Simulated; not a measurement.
# AgI, response to strain

Base system: AgI in the rock salt structure (space group Fm-3m, No. 225; a = 6.158 Å; a model cell, its experimental status unchecked). Axes: x, y, z lie along the cube axes.

Strains are applied to the cell and any free atomic positions relax; under biaxial strain the out-of-plane vector relaxes too; under stress the whole cell relaxes.

All numbers come from PBE, spin-orbit coupling left out.

Notes on the quantities. energy relative to the base: free energy F; pressure: mean of the normal stresses, compression positive.

```csv
case,energy relative to the base,pressure,smallest direct gap,band gap,gap character
base,0 meV/atom,0.00 GPa,2.28 eV,0.72 eV,"indirect, L → X"
"biaxial strain −0.66 %, plane normal [001], relaxed out of plane",+0.4 meV/atom,0.22 GPa,2.27 eV,0.65 eV,"indirect, N → X"
"biaxial strain +3.76 %, plane normal [111], relaxed out of plane",+10 meV/atom,-0.99 GPa,1.86 eV,0.78 eV,"indirect, L → F"
"biaxial strain +4.42 %, plane normal [111], relaxed out of plane",+14 meV/atom,-1.16 GPa,1.79 eV,0.79 eV,"indirect, L → F"
isotropic strain −0.70 %,+1.4 meV/atom,0.77 GPa,2.36 eV,0.67 eV,"indirect, L → X"
isotropic strain +3.29 %,+27 meV/atom,-2.58 GPa,1.97 eV,0.93 eV,"indirect, L → Γ"
uniaxial strain ε_yy = +1.23 %,+0.6 meV/atom,-0.40 GPa,2.21 eV,0.71 eV,"indirect, N → X"
"uniaxial stress, 8 GPa compression along x",+79 meV/atom,–,2.29 eV,0.45 eV,"indirect, N → M"
tensor shear ε_yz = −1.17 %,+0.5 meV/atom,0.00 GPa,2.21 eV,0.71 eV,"indirect, S → X"
tensor shear ε_xy = −2.03 %,+1.5 meV/atom,0.01 GPa,2.15 eV,0.70 eV,"indirect, S → X"
```

Spin-orbit coupling, missing from the scalar runs, can matter with I. Beyond what the load breaks, stability against distortions was not tested. This is not the structure that AgI has at room temperature and ambient pressure. Labels are those of the standard path for the cell's own space group.
